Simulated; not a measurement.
Starting geometry of a relaxation of a model of amorphous alumina (Al28O42), as a machine-learned potential (CHGNet) left it. It is a model cell: composition and starting density were chosen by hand, and all elements were melted together.

```xyz
70
Lattice="9.3703 0.0000 0.0000 0.0000 9.3703 0.0000 0.0000 0.0000 9.3703" Properties=species:S:1:pos:R:3 pbc="T T T"
Al     5.9002     1.8419     8.8587
Al     0.7786     5.7383     1.5427
Al     5.8311     6.8330     3.9670
Al     8.4865     2.3764     8.9524
Al     1.8137     2.0526     8.6622
Al     8.7148     7.9428     2.5570
Al     0.3317     6.9988     5.8469
Al     3.0069     8.4201     4.5029
Al     3.8156     5.9627     1.9166
Al     8.6997     5.0879     4.4367
Al     0.5738     2.9467     2.2816
Al     6.8764     6.7398     7.2409
Al     3.9781     9.3320     8.3226
Al     3.8444     2.7026     1.7342
Al     4.0745     4.3874     8.3221
Al     9.0784     7.5342     9.1658
Al     6.9664     4.0582     6.4802
Al     2.7884     6.8008     8.6143
Al     0.9992     0.1621     6.7921
Al     4.4666     6.5939     6.3083
Al     2.3929     1.6756     4.3905
Al     7.0150     1.2757     2.4825
Al     2.1233     4.2900     6.2703
Al     6.1417     8.1434     0.9432
Al     5.5047     3.7979     3.7351
Al     2.0811     9.2256     1.4259
Al     5.3845     1.4020     5.5844
Al     8.5123     1.8235     4.7651
O      2.4597     3.5240     7.9329
O      5.2429     1.0926     7.3397
O      8.6731     1.8931     2.9686
O      2.1874     6.4486     2.2898
O      1.0694     6.2735     9.0931
O      2.9247     8.2850     0.2326
O      3.1237     5.6035     7.0040
O      2.7459     1.4549     0.7431
O      0.9060     5.3363     5.4972
O      5.6106     5.2807     7.3060
O      4.7184     3.0894     0.0761
O      3.8837     0.6234     4.9070
O      2.8040     3.1374     5.2400
O      7.1371     7.4925     8.8646
O      2.4964     0.6943     7.6155
O      0.7365     1.1789     5.2530
O      0.4622     3.0890     0.5147
O      6.1024     7.3652     5.7352
O      5.4652     2.2404     2.7201
O      0.1347     4.5728     2.8274
O      6.6593     5.2263     3.8778
O      7.2797     1.7022     0.6921
O      5.2805     0.1543     0.2520
O      6.9349     1.0007     4.6747
O      5.6044     3.2346     5.4316
O      9.2734     8.0501     7.3460
O      1.7337     8.1270     5.6988
O      3.8070     5.6468     0.1697
O      0.3302     8.7907     1.1692
O      2.2232     2.5632     2.8031
O      0.2065     1.4022     7.9821
O      8.0351     5.6771     6.4688
O      8.5990     6.6046     1.4058
O      4.0372     6.9435     4.5381
O      4.2416     4.3837     2.6116
O      8.2653     3.4897     5.2580
O      7.1485     8.8201     2.3233
O      7.1814     3.0276     7.9343
O      8.8425     7.0749     4.1683
O      4.0986     7.7433     7.5602
O      2.2799     9.2768     3.1616
O      5.2902     7.0500     2.1634
```

All values below come from PBE, scalar-relativistic without spin-orbit coupling (plane waves to 420 eV, PAW). Sampling: the zone centre alone; Fermi-Dirac width 0.02 eV; no spin polarisation. The cell may change its shape at fixed volume.

Neighbours within Al-Al 2.66 Å, Al-O 2.28 Å, O-O 1.58 Å count as bonded. Two cations that share two anions don't count as bonded, nor two that share one unless they lie closer than Al-Al 2.59 Å.

### Question
What does the relaxation do?

### Answer
The energy falls by 34 meV/atom in 17 steps, and the largest force component goes from 0.35 to 0.011 eV/Å. The run converged. Stress components of up to 1.4 GPa stay. Mean coordination at one set of cut-offs (metal atoms count anions alone where O, N, F or Cl are present): Al 4.54 to 4.39, O 3.02 to 2.93.

### Question
Which 6 atoms move most, and how (Å, apart from the cell's own change and a common shift)?

### Answer

| atom | dx | dy | dz |
|---|---|---|---|
| O62 | -0.20 | 0.86 | -0.15 |
| O69 | -0.74 | -0.38 | -0.23 |
| Al3 | 0.82 | -0.14 | -0.01 |
| Al20 | -0.32 | 0.54 | -0.33 |
| O41 | -0.48 | 0.47 | -0.09 |
| O67 | -0.42 | 0.38 | 0.10 |
